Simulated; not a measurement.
NaF: pressure series

Take NaF in the rock salt structure (space group Fm-3m, No. 225) as the base.

```
NaF
1.0
    0.00000     2.35059     2.35059
    2.35059     0.00000     2.35059
    2.35059     2.35059     0.00000
Na F
1 1
Direct
  0.00000   0.00000   0.00000
  0.50000   0.50000   0.50000
```

Cell and atoms are relaxed at each pressure.

Level of theory: PBE, PAW, 420 eV (without spin-orbit coupling).

Notes on the quantities. enthalpy: H = E + PV relative to the base's energy.

| variant | enthalpy | electron mass | band gap | lattice parameter a |
|---|---|---|---|---|
| base | – | 0.56 mₑ (at Γ) | 6.09 eV | 8.884 bohr |
| pressure −2 GPa | -0.17 eV/atom | 0.57 mₑ (at Γ) | 5.84 eV | 9.033 bohr |
| pressure −1 GPa | -0.08 eV/atom | 0.57 mₑ (at Γ) | 5.97 eV | 8.954 bohr |
| pressure 0.3 GPa | +0.02 eV/atom | 0.56 mₑ (at Γ) | 6.12 eV | 8.865 bohr |
| pressure 0.7 GPa | +0.06 eV/atom | 0.56 mₑ (at Γ) | … | … |
| pressure 1.5 GPa | +0.12 eV/atom | 0.56 mₑ (at Γ) | 6.25 eV | 8.792 bohr |
| pressure 3 GPa | +0.24 eV/atom | 0.56 mₑ (at Γ) | 6.40 eV | 8.713 bohr |
| pressure 5 GPa | +0.39 eV/atom | 0.56 mₑ (at Γ) | 6.58 eV | 8.619 bohr |
| pressure 7.5 GPa | +0.57 eV/atom | 0.56 mₑ (at Γ) | 6.79 eV | 8.520 bohr |
| pressure 10 GPa | +0.74 eV/atom | 0.56 mₑ (at Γ) | 6.97 eV | 8.433 bohr |

Task: Complete the table.

Result: 
- pressure 0.7 GPa, band gap: 6.17 eV
- pressure 0.7 GPa, lattice parameter a: 8.840 bohr

Load acts through the strain it causes; cell and atoms are relaxed under it. Masses are band curvatures over ±0.01 Å⁻¹ around the edge. No phonon test of stability was made. No other phases were tried under pressure.
